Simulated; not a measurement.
Model: wurtzite AlN(10-10), 3x2 cell, 3 double layers, lowest double layer fixed; cell 9.3 x 10.0 Å; about 6 Å thick over its heavy atoms, 24 atoms held. These are PBE-D3(BJ) (plane waves to 420 eV, PAW) values and carry that method's errors. Sampling: 1x1x1 k points. The slab states were run without spin polarisation. Slab thickness, cell and mesh are as stated and are not converged limits. Energies are static: no zero-point or thermal part. Relaxed states are local minima reached from one prepared geometry each.

Two relaxed structures of one slab, which carries what is left from the product of an earlier step (SiH4 dissociates at its Si-H bond, H on Al and Si on N (to an N site 1.8 Å from the first)). First:

```csv
atom,x (Å),y (Å),z (Å)
Al(14),1.512,7.422,6.366
N(27),4.639,4.363,6.371
N(36),3.114,6.877,7.259
Al(37),3.116,4.906,7.337
Al(38),4.717,7.421,6.366
Al(40),4.648,4.936,4.534
N(51),7.779,4.342,6.370
N(60),6.211,6.826,7.216
Al(61),6.208,5.061,6.993
Al(62),7.779,7.410,6.461
Al(64),7.779,4.955,4.509
Si(a0),3.121,7.476,8.883
H(a1),3.128,4.714,8.939
H(a2),1.894,7.227,9.680
H(a3),4.379,7.270,9.645
H(a4),3.091,9.052,8.747
```

Second:

```
atom    x (Å)  y (Å)  z (Å)
------  -----  -----  -----
Al(14)  1.539  7.427  6.434
N(27)   4.622  4.364  6.348
N(36)   3.134  6.880  7.261
Al(37)  3.110  4.948  7.351
Al(38)  4.650  7.436  6.348
Al(40)  4.644  4.931  4.518
N(51)   7.793  4.345  6.355
N(60)   6.224  6.767  7.235
Al(61)  6.202  4.927  6.986
Al(62)  7.832  7.428  6.424
Al(64)  7.784  4.951  4.496
Si(a0)  3.438  7.514  8.999
H(a1)   3.163  4.613  8.918
H(a2)   2.016  7.440  9.551
H(a3)   6.088  7.057  8.216
H(a4)   3.130  9.149  8.699
```

Q: Only atoms near the reaction site are listed. Which bonds among them form or break, and what is the energy change?

A: 
| pair | first (Å) | second (Å) | change |
|---|---|---|---|
| N(60)-H(a3) | 3.07 | 1.03 | forms |
| Si(a0)-H(a3) | 1.48 | 2.80 | breaks |
H(a4), still on Si, also moves closer to a surface Al that isn't listed (1.92 to 1.72 Å).
Energy change +0.52 eV.
